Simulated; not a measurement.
```
CELL_PARAMETERS angstrom
      3.00762     0.00001    -0.11108
      0.00043     3.00774     0.01291
     -1.87757     0.13008    30.49157
ATOMIC_POSITIONS crystal
  Mg 0.88358 0.08586 0.10666
  Mg 0.31511 0.59241 0.03660
  Mg 0.02246 0.07341 0.24666
  Mg 0.45307 0.57951 0.17668
  Mg 0.16126 0.06169 0.38663
  Mg 0.59183 0.56748 0.31664
  Mg 0.30179 0.05004 0.52670
  Mg 0.73087 0.55590 0.45666
  O  0.38361 0.58584 0.10670
  O  0.81429 0.09243 0.03626
  O  0.52248 0.57343 0.24668
  O  0.95306 0.07955 0.17668
  O  0.66131 0.56167 0.38667
  O  0.09187 0.06749 0.31667
  O  0.80177 0.55015 0.52709
  O  0.23084 0.05591 0.45666
  Mo 0.56326 0.03976 0.66640
  Mo 0.87213 0.54289 0.60574
  Mo 0.68802 0.12946 0.81205
  Mo 0.12638 0.51647 0.75112
  Mo 0.72744 0.10060 0.95749
  Mo 0.29675 0.60415 0.89684
  N  0.05569 0.53954 0.67642
  N  0.38174 0.04329 0.59647
  N  0.20006 0.60787 0.82313
  N  0.61631 0.03835 0.74003
  N  0.25565 0.59987 0.96675
  N  0.76885 0.10499 0.88678
```

The first 16 atoms are the substrate (MgO-rs), the rest the film (MoN-rs).

The numbers are results of PBE (plane waves to 420 eV, PAW), not measurements. Spin–orbit coupling is left out; the runs are not spin-polarised; PBE gaps are too small against experiment. Its k-point mesh 10×10×1, Fermi–Dirac width 0.05 eV.

Problem. Describe the bonding at the interfaces and give the barriers.

Solution. A periodic stack without vacuum, rock-salt MoN (0 0 1) on rock-salt MgO (0 0 1) (film strained to the substrate, started from cuts of the bulks and a machine-learned relaxation): substrate slab Mg8O8, film Mo6N6, surface cells [[1, 0], [1, 1]] and [[1, 0], [1, 1]], film strained by -1.9 and -1.9 %, outermost planes MgO/MgO and MoN/MoN, both slabs on formula. Rock-salt MoN is not the stable form of MoN, which is hexagonal, and the film has relaxed away from ideal rock salt: its Mo planes have drawn together in pairs and shifted sideways. The barriers belong to this distorted film.
| Quantity | Result |
|---|---|
| interface area | 9.1 Å² |
| period | 30.40 Å |
| gaps between the outermost planes at the two interfaces | 2.11 and 2.11 Å |
| Mg–Mo contacts across the interfaces within 1.22 times the sum of covalent radii | 8, mean 3.21 Å |
| Mg–N contacts across the interfaces within 1.22 times the sum of covalent radii | 2, mean 2.12 Å |
| Mo–O contacts across the interfaces within 1.22 times the sum of covalent radii | 2, mean 2.39 Å |
| hole barrier (PBE) | 3.78 eV |
| electron barrier (PBE) | 0.68 eV |
